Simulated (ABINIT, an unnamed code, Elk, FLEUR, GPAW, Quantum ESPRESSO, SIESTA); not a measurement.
# One structure in several programs: Fe (Im-3m, 1 atom in the cell)

Self-consistent single point.

```yaml
crystal:
  lattice:
    - [-1.41320, 1.41320, 1.41320]
    - [1.41320, -1.41320, 1.41320]
    - [1.41320, 1.41320, -1.41320]
  atoms:
    - { symbol: Fe, position: [0.00000, 0.00000, 0.00000], spin: 4.0 }
```
(The spins are starting values, not results.)

All programs got the same cell, k-point mesh and kind of occupations, and the same starting moments, except that Elk starts from a magnetic field on the atom that is reduced during the run (in the unnamed code's words: kpoints.mp_grid.grid = 16 16 16; magnetization.spin_polarized = true; scf.occupations.method = fermi_dirac; scf.occupations.width = 0.1 eV); potentials, basis and cutoffs are each program's usual ones.

| code | model | pressure (GPa) | size of the net moment (μB/atom) | k-points | cutoff |
|---|---|---|---|---|---|
| FLEUR | PBE, all-electron FLAPW (FLEUR), scalar-relativistic valence | – | 2.15 | 145 | Kmax 4 1/bohr |
| unnamed code | PBE, default PAW files | 1.06 | 2.15 | 145 | 420 eV |
| Quantum ESPRESSO | PBE, PSlibrary PAW (PBE) pseudopotentials | 1.22 | 2.15 | 145 | 55 Ry |
| ABINIT | PBE, norm-conserving pseudopotentials (PseudoDojo nc-sr-05 PBE standard) | 3.03 | 2.25 | 145 | 45 Ha |
| GPAW | PBE, GPAW PAW datasets PBE (gpaw-data 1.0.1) | 2.77 | 2.15 | 145 | 800 eV |
| SIESTA | GGA PBE, numerical atomic orbitals DZP, PseudoDojo PBE standard norm-conserving potentials (rewritten from UPF to PSML) | -0.93 | 2.25 | 2192 | grid 400 Ry |
| Elk | PBE, all-electron FP-LAPW, Elk's shipped species files, APW+lo basis with extra local orbitals | – | 2.12 | 145 | rgkmax 7.5 |

A dash marks a value that a program does not give, or that is left out as unsure.

The spread over the programs that give each value: pressure within 3.96 GPa; size of the net moment within 0.13 μB/atom.

The starting cell comes from a database of computed structures (which also holds hypothetical and non-ambient phases and stackings), without a prior relaxation at this level. Its lattice was rescaled by a random factor within 2.5 % of one. On the unnamed code's run: With one magnetic atom in the cell only a parallel order is possible.

**Question.** Why do the programs differ, and what cannot be compared?

**Answer.** Differences of this kind can come from the potentials, where these differ, and from what each basis and cutoff leave unconverged. The valence holds different numbers of electrons (FLEUR 16, the unnamed code 16, Quantum ESPRESSO 8, ABINIT 16, GPAW 8, SIESTA 16). The zero of total energies and Fermi levels follows the potentials and each program's conventions, so they are not compared here. SIESTA uses small atom-centred bases, whose incompleteness enters pressures, forces and empty levels differently from a plane-wave cutoff. FLEUR and Elk treat all electrons, but the usual bases taken here (sphere radii, linearisation, local orbitals, empty states) were not tested for convergence, so the values are no reference for the others. The unnamed code's pressure is given at a fixed set of plane waves, as the other plane-wave codes print theirs; with its correction for the finite basis it is 1.16 GPa. Site moments depend on each program's spheres or projections; the total moment of the cell does not. The programs reduce the same mesh by symmetry to different extents, which changes the work and not the result. In the pressure, ABINIT (by 1.04) and SIESTA (by 2.93) lie more than 1 GPa from the median of the plane-wave programs.

Keys are those of the unnamed code.
